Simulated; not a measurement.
# Smallest direct gap on the k points sampled of LiAlO2 (R-3m, No. 166, 4 atoms in the cell; start mp-8001; the layered α phase) at several levels of theory

No measured value is used here.

Unless a cell is named, each level is at its own relaxed cell (LDA 7.73, PBEsol 8.04, r²SCAN 7.99 Å³/atom).

### Question
Put these levels in order of the smallest direct gap on the k points sampled that they give for LiAlO2 (R-3m, No. 166, 4 atoms in the cell; start mp-8001; the layered α phase), smallest first: LDA, PBEsol, r²SCAN.

### Answer
PBEsol (6.50 eV), LDA (7.00 eV), r²SCAN (7.61 eV)

At these levels the smallest gap is indirect and lower: LDA 6.85, PBEsol 6.38, r²SCAN 7.48 eV. Computed values are for a static lattice.  Each level is taken at its own relaxed cell. Cutoffs differ between the levels. The program's density-functional and Hartree–Fock values are scalar-relativistic unless marked +SOC, with PAW data made under PBE.

A start named mp-… is a Materials Project structure, which need not be a measured phase.
